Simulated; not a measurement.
**Unnamed-code run on HfGa₃ (I4/mmm, 4 atoms in the cell): self-consistent single point**

Level of theory: PBEsol, PAW files made with PBE (plane waves; the unnamed code).

The input file:

Unnamed-code input:
```yaml
crystal:
  lattice:
    - [-1.901362, 1.901362, 4.437837]
    - [1.901362, -1.901362, 4.437837]
    - [1.901362, 1.901362, -4.437837]
  atoms:
    - { symbol: Hf, position: [0.000000, 0.000000, 0.000000] }
    - { symbol: Ga, position: [0.500000, 0.500000, 0.000000] }
    - { symbol: Ga, position: [0.750000, 0.250000, 0.500000] }
    - { symbol: Ga, position: [0.250000, 0.750000, 0.500000] }
kpoints:
  mp_grid:
    grid: [8, 8, 8]
hamiltonian:
  xc: pbesol
  pseudopotentials:
    paw: { folder: ./paw }
    kind: paw
scf:
  occupations:
    method: gaussian
    width: 0.0147 Ry
output:
  forces: true
  eigenvalues: true
  stress: true
```

Output (repeated stretches shortened):

```
WARN basis.ecutwfc = 420 eV, the default
Pseudopotentials: kind: paw
Pseudopotential: Hf, paw, valence charge 26
Pseudopotential: Ga, paw, valence charge 13
Crystal: 4 atoms, lattice volume = 64.174 Å³
Basis set: ecut = 420 eV, 1267 PW (Γ), exchange–correlation on 72×72×72 points (8 copies of the dense FFT grid, shifted against one another)
Bands: 39, of which v1, the nominal top of the filled ones, is band 33 counted from 1 (32 counted from 0)
Symmetry: 16 space group operations
Space group: I4/mmm (ITA 139), of the structure as read, at distance tolerance 4.0e-5 Å
k-points: 59 of 512
PAW frozen core: Hf, regenerated for the run's functional, and the local potential with it
PAW frozen core: Ga, regenerated for the run's functional, and the local potential with it
Initial density: superposition of atomic densities (chi_scale 0.1, normalization cell, long waves kept (reshape's long-wave potential 0.00 eV rms))
Initial wavefunctions: pseudopotential atomic-orbital guess
Eigensolver: davidson
Functional: x = pbesol(κ = 0.804, μ = 0.12345679012345678), c = pbesol(β = 0.046)
SCF iter   1: F=—  HF=-26831.704691 eV  |F-HF|=—  |Δ(HF+E_count)|=         —  Δρ=6.40e-2  dr2=5.77e0  ethr=3.10e-3  ⟨swp⟩=5.0  Hψ=7428  notcnv=0
all-band conjugate gradients solve this SCF's bands
preconditioner: auto → Kerker (q_TF=auto, 2.734 Å⁻¹)
SCF iter   2: F=—  HF=-26830.501328 eV  |F-HF|=—  |Δ(HF+E_count)|=    1.20e0  Δρ=3.19e-2  dr2=1.15e0  ethr=3.10e-3  ⟨swp⟩=2.5  Hψ=4800  notcnv=0  defer=93
SCF iter   3: F=—  HF=-26830.249802 eV  |F-HF|=—  |Δ(HF+E_count)|=   2.52e-1  Δρ=1.70e-2  dr2=3.77e-1  ethr=1.76e-3  ⟨swp⟩=2.0  Hψ=4110  notcnv=0  defer=93
SCF iter   4: F=—  HF=-26830.175864 eV  |F-HF|=—  |Δ(HF+E_count)|=   7.39e-2  Δρ=5.90e-3  dr2=2.51e-2  ethr=5.80e-4  ⟨swp⟩=2.1  Hψ=4225  notcnv=0  defer=95
SCF iter   5: F=—  HF=-26830.181054 eV  |F-HF|=—  |Δ(HF+E_count)|=   5.19e-3  Δρ=3.05e-3  dr2=3.40e-3  ethr=3.86e-5  ⟨swp⟩=2.0  Hψ=4269  notcnv=0  defer=93
SCF iter   6: F=—  HF=-26830.174942 eV  |F-HF|=—  |Δ(HF+E_count)|=   6.11e-3  Δρ=1.06e-3  dr2=7.81e-4  ethr=5.23e-6  ⟨swp⟩=2.9  Hψ=4419  notcnv=0  defer=93
SCF iter   7: F=—  HF=-26830.175024 eV  |F-HF|=—  |Δ(HF+E_count)|=   8.20e-5  Δρ=3.31e-4  dr2=1.32e-4  ethr=1.20e-6  ⟨swp⟩=2.0  Hψ=4127  notcnv=0  defer=93
SCF iter   8: F=—  HF=-26830.175000 eV  |F-HF|=—  |Δ(HF+E_count)|=   2.42e-5  Δρ=1.12e-4  dr2=1.10e-5  ethr=2.03e-7  ⟨swp⟩=2.0  Hψ=4120  notcnv=0  defer=93
SCF iter   9: F=—  HF=-26830.174995 eV  |F-HF|=—  |Δ(HF+E_count)|=   4.64e-6  Δρ=6.10e-5  dr2=1.53e-6  ethr=1.70e-8  ⟨swp⟩=2.0  Hψ=3908  notcnv=0  defer=93
SCF iter  10: F=—  HF=-26830.174993 eV  |F-HF|=—  |Δ(HF+E_count)|=   1.77e-6  Δρ=1.99e-5  dr2=2.06e-7  ethr=2.36e-9  ⟨swp⟩=2.0  Hψ=3885  notcnv=0  defer=93
SCF iter  11: F=-26830.174993 eV  HF=-26830.174993 eV  |F-HF|=4.22e-8  |Δ(HF+E_count)|=   1.04e-7  Δρ=6.89e-6  dr2=2.49e-8  ethr=1.54e-10  ⟨swp⟩=10.7  Hψ=11562  notcnv=0
SCF 1 converged in 11 iterations: F = -26830.174993 eV  dr2 = 2.49e-8
SCF converged after 11 iterations
Free energy (F): -26830.174993 eV
Harris-Foulkes:  -26830.174993 eV  (|F-HF|=4.22e-8)
Internal energy: -26830.152879 eV  (E = F + TS)
E sigma→0 (E₀):  -26830.163936 eV
Entropy (-TS):   -0.022114 eV (-5.529 meV/atom)
Fermi energy:    15.104016 eV
--- Per-component energies (eV) ---
  E_band       = 22.422116
  E_kinetic    = 751.620222
  E_local      = -9733.656358  (includes V_loc(G=0)·N_el)
  E_nonlocal   = -216.019838
  E_hartree    = 5458.926311
  E_xc         = -458.233824
  E_vxc        = -429.507010  (∫ρ·V_xc dr)
  E_paw        = -13424.079306  (= ΣΔE_a)
  E_vpaw       = -1267.870335  (= ΣTr[D̂ρ^β])
  E_aug_tail   = -0.000617  (compensation charges beyond the density's cutoff)
  E_ewald      = -9212.549462
  E_core_change = 3.839993  (= ΣΔE_core)
  E_smearing   = -0.022114  (= −TS)
  E_closure    = -0.000000  (closes the sum)
  Σ components = -26830.174993   (vs F -26830.174993, Δ=0.00e0)
--- Forces (eV/Å), atoms counted from 1 ---
  atom   1  Hf     0.00000000     0.00000000    -0.00000000
   [... zero for the other atoms too ...]
  max |Σ_I F_I| component: 1.73e-18 eV/Å
--- Stress (GPa, compression-positive) ---
        4.158812       0.000000      -0.000000
        0.000000       4.158812      -0.000000
        0.000000       0.000000       2.837733
  P = ⅓ Tr σ = 3.7185 GPa (37.185 kbar)
  The stress holds the Pulay correction. Without it, at fixed plane waves, as pw.x and ABINIT print it: P = 3.6667 GPa
--- Band table (eV; the first three rows and the last of 59) ---
  k-point 0: bands = ["-46.5209", "-15.2326", "-15.2326", "-15.1876", "0.1368", "0.2671", "0.2893", "0.4287", "0.4287", "0.4537", "0.4537", "0.4563", "0.4791", "0.5104", "0.6542", "0.6710", "0.6710", "0.7040", "0.8588", "3.4953", "3.4953", "3.4984", [...]
  k-point 1: bands = ["-46.5203", "-15.2477", "-15.2434", "-15.1857", "0.1762", "0.3027", "0.3223", "0.4084", "0.4452", "0.4469", "0.4523", "0.4733", "0.5091", "0.5264", "0.6327", "0.6407", "0.6715", "0.6808", "0.8074", "3.4969", "3.4974", "3.4999", [...]
  k-point 2: bands = ["-46.5191", "-15.2784", "-15.2693", "-15.1811", "0.2375", "0.3429", "0.3808", "0.4272", "0.4480", "0.4508", "0.4832", "0.4951", "0.5352", "0.5496", "0.5764", "0.5801", "0.6265", "0.6434", "0.7601", "3.4998", "3.5004", "3.5038", [...]
  k-point 58: bands = ["-46.5208", "-15.2327", "-15.2327", "-15.1966", "0.1522", "0.1971", "0.2677", "0.2677", "0.3631", "0.3835", "0.4409", "0.5086", "0.6223", "0.6223", "0.6635", "0.6635", "0.7019", "0.7372", "0.8588", "3.4962", "3.4962", [...]
```

The run converged in 11 iterations.

The starting cell comes from a database of computed structures (which also holds hypothetical and non-ambient phases and stackings), without a prior relaxation at this level. Its lattice was rescaled by a random factor within 2.5 % of one. Spin-orbit coupling is off. With a pressure of about 4 GPa the cell is away from its equilibrium volume at this level. The unnamed code's pressure includes its estimate of the finite-basis (Pulay) stress.
